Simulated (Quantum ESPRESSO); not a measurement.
# Worked example: self-consistent single point of VCrB2 (Amm2, 4 atoms in the cell) in Quantum ESPRESSO

Method of the run: LDA (PZ), GBRV 1.5 ultrasoft (LDA) pseudopotentials (plane waves; Quantum ESPRESSO 7.5).

Input as run:

```fortran
&control
 calculation = 'scf',
 prefix = 'pwscf',
 outdir = './tmp/',
 pseudo_dir = './',
 tprnfor = .true.,
 tstress = .true.,
/
&system
 ibrav = 0,
 nat = 4,
 ntyp = 3,
 ecutwfc = 50,
 ecutrho = 400,
 occupations = 'smearing',
 smearing = 'fermi-dirac',
 degauss = 0.0036749,
/
&electrons
 conv_thr = 1.0d-10,
 mixing_beta = 0.7,
/
ATOMIC_SPECIES
V     50.9415  v_lda_v1.4.uspp.F.UPF
Cr    51.9961  cr_lda_v1.5.uspp.F.UPF
B     10.8100  b_lda_v1.4.uspp.F.UPF
CELL_PARAMETERS angstrom
   2.9901660000     0.0000000000     0.0000000000
   0.0000000000     1.5180040000     4.0324430000
   0.0000000000    -1.5180040000     4.0324430000
ATOMIC_POSITIONS angstrom
V     1.4950830000    0.0000000000    1.1920707997
Cr    0.0000000000    0.0000000000    6.8849931782
B     0.0000000000    0.0000000000    4.5385145965
B     1.4950830000    0.0000000000    3.5141934256
K_POINTS automatic
9 9 9  0 0 0
```

The program printed (abridged):

```
     Message from routine setup:
     using ibrav=0 with symmetry is DISCOURAGED, use correct ibrav instead
     G-vector sticks info
     --------------------
     sticks:   dense  smooth     PW     G-vecs:    dense   smooth      PW
     Sum        1453     737    247                33361    11831    2291

     bravais-lattice index     =            0
     lattice parameter (alat)  =       5.6506  a.u.
     unit-cell volume          =     247.0376 (a.u.)^3
     number of atoms/cell      =            4
     number of atomic types    =            3
     number of electrons       =        33.00
     number of Kohn-Sham states=           21
     kinetic-energy cutoff     =      50.0000  Ry
     charge density cutoff     =     400.0000  Ry
     scf convergence threshold =      1.0E-10
     mixing beta               =       0.7000
     number of iterations used =            8  plain     mixing
     Exchange-correlation=  SLA  PZ   NOGX NOGC
                           (   1   1   0   0   0   0   0)

     crystal axes: (cart. coord. in units of alat)
               a(1) = (   1.000000   0.000000   0.000000 )
               a(2) = (   0.000000   0.507665   1.348568 )
               a(3) = (   0.000000  -0.507665   1.348568 )

     reciprocal axes: (cart. coord. in units 2 pi/alat)
               b(1) = (  1.000000  0.000000 -0.000000 )
               b(2) = ( -0.000000  0.984901  0.370764 )
               b(3) = (  0.000000 -0.984901  0.370764 )

     ./v_lda_v1.4.uspp.F.UPF
     Pseudo is Ultrasoft + core correction, Zval = 13.0
     Using radial grid of  853 points,  6 beta functions with:
     Q(r) pseudized with  8 coefficients,  rinner =    1.100   1.100   1.100
                                                       1.100   1.100

     ./cr_lda_v1.5.uspp.F.UPF
     Pseudo is Ultrasoft + core correction, Zval = 14.0
     Using radial grid of  857 points,  6 beta functions with:
     Q(r) pseudized with  8 coefficients,  rinner =    0.950   0.950   0.950
                                                       0.950   0.950

     ./b_lda_v1.4.uspp.F.UPF
     Pseudo is Ultrasoft + core correction, Zval =  3.0
     Using radial grid of  781 points,  4 beta functions with:
     Q(r) pseudized with  8 coefficients,  rinner =    1.100   1.100   1.100

     atomic species   valence    mass     pseudopotential
     V                13.00    50.94150     V ( 1.00)
     Cr               14.00    51.99610     Cr( 1.00)
     B                 3.00    10.81000     B ( 1.00)

      4 Sym. Ops. (no inversion) found

   Cartesian axes

     site n.     atom                  positions (alat units)
         1        V      tau(   1) = (   0.5000000   0.0000000   0.3986638  )
         2        Cr     tau(   2) = (   0.0000000   0.0000000   2.3025455  )
         3        B      tau(   3) = (   0.0000000   0.0000000   1.5178136  )
         4        B      tau(   4) = (   0.5000000   0.0000000   1.1752503  )

     number of k points=   125  Fermi-Dirac smearing, width (Ry)=  0.0037

     Number of k-points >= 100: set verbosity='high' to print them.

     Dense  grid:    33361 G-vectors     FFT dimensions: (  36,  54,  54)

     Smooth grid:    11831 G-vectors     FFT dimensions: (  25,  40,  40)

     Initial potential from superposition of free atoms

     starting charge      31.9985, renormalised to      33.0000

     negative rho (up, down):  8.628E-04 0.000E+00

     Self-consistent Calculation

     iteration #  1     ecut=    50.00 Ry     beta= 0.70
     Davidson diagonalization with overlap
     ethr =  1.00E-02,  avg # of iterations =  2.2

     negative rho (up, down):  2.184E-03 0.000E+00

     total energy              =    -331.86277853 Ry
     estimated scf accuracy    <       2.78369121 Ry

     iteration #  2     ecut=    50.00 Ry     beta= 0.70
     Davidson diagonalization with overlap
     ethr =  8.44E-03,  avg # of iterations =  4.4

     negative rho (up, down):  1.243E-03 0.000E+00

     total energy              =    -328.90955221 Ry
     estimated scf accuracy    <      39.24172037 Ry

     iteration #  3     ecut=    50.00 Ry     beta= 0.70
     Davidson diagonalization with overlap
     ethr =  8.44E-03,  avg # of iterations =  4.4

     negative rho (up, down):  7.275E-04 0.000E+00

     total energy              =    -332.33327502 Ry
     estimated scf accuracy    <      19.57158189 Ry

   [... 14 blocks of this kind left out ...]

     iteration # 18     ecut=    50.00 Ry     beta= 0.70
     Davidson diagonalization with overlap
     ethr =  5.99E-13,  avg # of iterations =  4.3

     negative rho (up, down):  1.115E-03 0.000E+00

     total energy              =    -333.53407560 Ry
     estimated scf accuracy    <          4.5E-10 Ry

     iteration # 19     ecut=    50.00 Ry     beta= 0.70
     Davidson diagonalization with overlap
     ethr =  5.99E-13,  avg # of iterations =  2.5

     negative rho (up, down):  1.115E-03 0.000E+00

     End of self-consistent calculation

     Number of k-points >= 100: set verbosity='high' to print the bands.

     the Fermi energy is    16.2881 ev

!    total energy              =    -333.53407560 Ry
     estimated scf accuracy    <          9.3E-11 Ry
     smearing contrib. (-TS)   =      -0.00149915 Ry
     internal energy E=F+TS    =    -333.53257646 Ry

     The total energy is F=E-TS. E is the sum of the following terms:
     one-electron contribution =    -115.88888713 Ry
     hartree contribution      =      74.90658446 Ry
     xc contribution           =     -47.53943470 Ry
     ewald contribution        =    -245.01083909 Ry

     convergence has been achieved in  19 iterations

     negative rho (up, down):  1.115E-03 0.000E+00

     Forces acting on atoms (cartesian axes, Ry/au):

     atom    1 type  1   force =     0.00000000    0.00000000   -0.01050479
     atom    2 type  2   force =     0.00000000    0.00000000    0.00812628
     atom    3 type  3   force =     0.00000000    0.00000000   -0.00591720
     atom    4 type  3   force =     0.00000000    0.00000000    0.00829571

     Total force =     0.016740     Total SCF correction =     0.000018

     negative rho (up, down):  1.115E-03 0.000E+00
          total   stress  (Ry/bohr**3)                   (kbar)     P=     -258.71
  -0.00179971   0.00000000   0.00000000         -264.75        0.00        0.00
   0.00000000  -0.00170119   0.00000000            0.00     -250.25        0.00
   0.00000000   0.00000000  -0.00177510            0.00        0.00     -261.13

   JOB DONE.
```

The run converged in 19 iterations.

The starting cell comes from a database of computed structures (which also holds hypothetical and non-ambient phases and stackings), without a prior relaxation at this level. Its lattice was rescaled by a random factor within 2.5 % of one. Spin polarisation is off. With a pressure of about -26 GPa the cell is away from its equilibrium volume at this level.

Cost on one core of a shared machine: roughly 3 min.
